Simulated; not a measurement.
A structure of Pd 3C slid on a slip plane off equilibrium:

```
CELL_PARAMETERS angstrom
      2.79001     0.00000     0.00000
     -1.39501     2.41622     0.00000
      0.00000     0.96649    20.50230
ATOMIC_POSITIONS crystal
  Pd 0.00000 0.00000 0.00000
  Pd 0.31111 0.62222 0.11111
  Pd 0.62222 0.24445 0.22222
  Pd 0.93333 0.86667 0.33333
  Pd 0.24444 0.48889 0.44444
  Pd 0.55556 0.11111 0.55556
  Pd 0.86667 0.73333 0.66667
  Pd 0.17778 0.35555 0.77778
  Pd 0.48889 0.97778 0.88889
```

Level of theory: PBE (plane waves to 420 eV, PAW). Scalar-relativistic, without spin–orbit coupling. Its k-point mesh 27×27×5, Fermi–Dirac width 0.1 eV.

Question: What forces act on the atoms (eV/Å, in the order given)?

Answer: 
```csv
atom,Fx,Fy,Fz
Pd1,0.000,0.003,0.294
Pd2,0.000,0.022,0.045
Pd3,0.000,-0.002,-0.003
Pd4,0.000,-0.001,0.000
Pd5,0.000,0.000,0.000
Pd6,0.000,0.001,0.000
Pd7,0.000,0.002,0.003
Pd8,0.000,-0.022,-0.045
Pd9,0.000,-0.003,-0.294
```
